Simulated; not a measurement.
The structure below was relaxed with PBEsol/PAW, without spin-orbit coupling.

```yaml
crystal:
  lattice:
    - [-3.41194, 3.41194, 3.52765]
    - [3.41194, -3.41194, 3.52765]
    - [3.41194, 3.41194, -3.52765]
  atoms:
    - { symbol: O, position: [0.08511, 0.27319, 0.81192] }
    - { symbol: O, position: [0.66489, 0.97681, 0.68808] }
    - { symbol: O, position: [0.28873, 0.97681, 0.31192] }
    - { symbol: O, position: [0.46127, 0.27319, 0.18808] }
    - { symbol: O, position: [0.72681, 0.91489, 0.18808] }
    - { symbol: O, position: [0.02319, 0.71127, 0.68808] }
    - { symbol: O, position: [0.02319, 0.33511, 0.31192] }
    - { symbol: O, position: [0.72681, 0.53873, 0.81192] }
    - { symbol: Pb, position: [0.50000, 0.50000, 0.00000] }
    - { symbol: Pb, position: [0.25000, 0.75000, 0.50000] }
    - { symbol: Zr, position: [0.75000, 0.25000, 0.50000] }
    - { symbol: Zr, position: [0.00000, 0.00000, 0.00000] }
```

Problem. Find the space group and the Wyckoff positions.

Solution. Space group I4₁/amd, origin choice 1 (No. 141); a = 6.8239 Å, b = 6.8239 Å, c = 7.0553 Å, α = 90.00°, β = 90.00°, γ = 90.00°

```csv
atom,site,symmetry,x,y,z
O,16h,.m.,0.3119,0.0000,0.0232
Pb,4b,-4m2,0.0000,0.0000,0.5000
Zr,4a,-4m2,0.0000,0.0000,0.0000
```

Whether these cells are dynamically stable was not tested. The cell was made from ZrSiO4 by this change: Si → Pb; the result is a hypothetical phase, not in the database extracts checked.
